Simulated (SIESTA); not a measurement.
# Relaxation of the atoms of a (100) slab of CdS (cut from a parent of space group no. 216; 8 atoms in the cell) at several settings

```
CELL_PARAMETERS angstrom
      4.26310     0.00000     0.00000
     -4.26310     4.26310     0.00000
      0.00000     0.00000    20.30040
ATOMIC_POSITIONS crystal
  Cd 0.00000 0.00000 0.46376
  Cd 0.00000 0.50000 0.31879
  Cd 0.00000 0.00000 0.75370
  Cd 0.00000 0.50000 0.60873
  S  0.50000 0.00000 0.24630
  S  0.50000 0.50000 0.39127
  S  0.50000 0.00000 0.53625
  S  0.50000 0.50000 0.68121
```

Base: GGA revPBE, numerical atomic orbitals DZP, PseudoDojo PBE standard norm-conserving potentials (rewritten from UPF to PSML) in SIESTA. Its settings: XC.functional = GGA; XC.authors = revPBE; potentials = PseudoDojo PBE standard; PAO.BasisSize = DZP; PAO.EnergyShift = 0.01 Ry; MeshCutoff = 300 Ry; kgrid.MonkhorstPack = 5 5 1; OccupationFunction = MP; OccupationMPOrder = 1; ElectronicTemperature = 2320.9 K; MaxSCFIterations = 150; SCF.Mixer.Method = Broyden; SCF.Mixer.Weight = 0.2; SCF.Mixer.History = 8; SCF.DM.Tolerance = 1.0E-05.

Each line gives the change from the base single point and the result:

- atoms moved at random; MD.TypeOfRun: default → CG; MD.Steps: default → 40; MD.MaxForceTol: default → 0.1 eV/Ang: pressure averaged over the cell with its vacuum -1.12 GPa; largest force (vector length) 0.092 eV/Å; relaxation steps 7; free energy against the base single point -22.5 meV/atom.
- MD.TypeOfRun: default → CG; MD.Steps: default → 40; MD.MaxForceTol: default → 0.02 eV/Ang: pressure averaged over the cell with its vacuum -0.58 GPa; largest force (vector length) 0.018 eV/Å; relaxation steps 15; free energy against the base single point -25.0 meV/atom.
- atoms moved at random; SCF.DM.Tolerance: 1.0E-05 → default; SCF.DM.Converge: default → false; SCF.H.Converge: default → false; SCF.FreeE.Converge: default → true; SCF.FreeE.Tolerance: default → 1.0E-03 eV; MD.TypeOfRun: default → CG; MD.Steps: default → 40; MD.MaxForceTol: default → 0.03 eV/Ang: pressure averaged over the cell with its vacuum -0.62 GPa; largest force (vector length) 0.021 eV/Å; relaxation steps 18; free energy against the base single point -25.0 meV/atom.

The starting cell comes from a database of computed structures (which also holds hypothetical and non-ambient phases and stackings), without a prior relaxation at this level. The slab is cut from that crystal, and its faces are unrelaxed in the base single point; the other runs relax the atoms in the fixed cell. Its lattice was rescaled in the plane by a random factor within 2.5 % of one. Spin polarisation is off, though cut faces can carry moments; the slab shows no gap. The two faces of this cut differ, and no dipole correction was used. Values carry the incompleteness of an atom-centred basis.
